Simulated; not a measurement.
# WS₂ (R3m): band-edge transport data

Consider the following.

```yaml
crystal:
  lattice:
    - [1.56016, 0.90076, 5.83965]
    - [-1.56016, 0.90076, 5.83965]
    - [0.00000, -1.80152, 5.83965]
  atoms:
    - { symbol: W, position: [0.00064, 0.00064, 0.00064] }
    - { symbol: S, position: [0.42357, 0.42357, 0.42357] }
    - { symbol: S, position: [0.24449, 0.24449, 0.24449] }
```

These are PBEsol+D3BJ with spin-orbit coupling, rigid bands (plane waves, PAW) values and carry that method's errors. Geometry: cell and atoms relaxed with PBEsol+d3bj.

```yaml
band_gap: 0.55 eV
electron conductivity mass (300 K, dilute): 0.51 (x), 0.51 (y), 0.40 (z) mₑ
hole conductivity mass (300 K, dilute): 0.46 (x), 0.46 (y), 0.92 (z) mₑ
effective density of states N_c (300 K): 2.3e19 cm⁻³
effective density of states N_v (300 K): 1.1e19 cm⁻³
density_of_states_mass_electrons: 0.96 mₑ
density_of_states_mass_holes: 0.57 mₑ
Seebeck coefficient, n-type 1e19 cm⁻³, 300 K: -292 μV/K
Seebeck coefficient, p-type 1e19 cm⁻³, 300 K: 228 μV/K
best p-type power factor at 300 K for τ = 10 fs (best axis; densities from 1e16 to 1e21 cm⁻³ tried, whether or not they can be reached): 3.9 μW/(cm·K²) at 3e19 cm⁻³
```

Rigid bands; masses and Seebeck coefficients take one relaxation time τ for all states and one kind of carrier; polarons and phonon drag are left out. Geometry: cell and atoms relaxed with PBEsol+D3(BJ).

WS2 (R3m) is not the form stable at room temperature and pressure; it is a metastable, high-pressure, high- or low-temperature or hypothetical form. PBEsol with a dispersion correction tends to overbind, so the cell can be several per cent short, in bad cases over ten, which usually narrows a gap: WS2 (R3m).
